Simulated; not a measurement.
## Element substitutions in CsSnBr3

Start from CsSnBr3 in the cubic perovskite structure (space group Pm-3m, No. 221; a = 5.7645 Å).

Each row replaces one element on all its sites; cell and atoms are relaxed.

Calculations: PBEsol (plane waves to 420 eV, PAW, spin-orbit coupling left out), earlier PAW set.

| case | lattice parameter a | band gap |
|---|---|---|
| base | 5.764 Å | 0.22 eV |
| Sn → Mo | 5.352 Å | zero |
| Sn → Pb | 5.872 Å | 1.44 eV |
| Sn → Os | 5.169 Å | zero |

Other magnetic orders, which the real material may have, were not ruled out. With Pb present, leaving out spin-orbit coupling can change the band edges. Stability against distortions was not tested. As relaxed here, CsMoBr3 and CsOsBr3 are hypothetical phases, not in the database extracts checked. No Hubbard U is applied, and correlation can decide whether such a compound is a metal. Many cubic perovskites are stable only at high temperature; tilts and polar distortions were not tested. This is not the structure that CsPbBr3 has at room temperature and ambient pressure. A zero or small gap of CsSnBr3 can be the functional's error rather than a property of the material.

The program is a quantum-chemistry and plane-wave code.
